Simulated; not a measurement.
# Relaxation of the atoms of Zr3Cd2 (Pmmm, 5 atoms in the cell) at several settings

```
CELL_PARAMETERS angstrom
      5.30000     0.00000     0.00000
      0.00000     6.52000     0.00000
      0.00000     0.00000     7.86000
ATOMIC_POSITIONS crystal
  Zr 0.00000 0.00000 0.50000
  Cd 0.50000 0.50000 0.50000
  Zr 0.50000 0.00000 0.00000
  Cd 0.50000 0.00000 0.50000
  Zr 0.00000 0.00000 0.00000
```

Base: RPBE, default PAW files made with PBE. Its settings: basis.ecutwfc = 420 eV; kpoints.mp_grid.grid = 4 4 3; hamiltonian.xc = rpbe; hamiltonian.pseudopotentials = {kind: paw} (the program's default PAW files); scf.occupations.method = cold; scf.occupations.width = 0.1 eV. Starting volume 54.32 Å³ per atom.

Each line gives the change from the base single point and the result:

- atoms moved at random; relax: default → atoms; relax.f_tol: default → 0.03 eV/Å: pressure -3.61 GPa; largest force (vector length) 0.002 eV/Å; relaxation steps 31; free energy against the base single point -809.4 meV/atom.
- atoms moved at random; relax: default → atoms; relax.f_tol: default → 0.005 eV/Å: pressure -3.61 GPa; largest force (vector length) 0.002 eV/Å; relaxation steps 32; free energy against the base single point -809.4 meV/atom.

The starting cell is best read as hypothetical: its volume per atom is far above that of metallic Zr or Cd. In the base single point symmetry holds all forces at zero, though the arrangement is not a minimum. Once the atoms are displaced, they move to a quite different arrangement in the same fixed cell, which accounts for the large energy drop. The negative pressure shows that the cell would still shrink if it were free. The program's pressure includes its estimate of the finite-basis (Pulay) stress.

Left out of this page: 1 run of the series outside the window shown, repeating another row's setting, or not comparable.

Keys are those of the program.
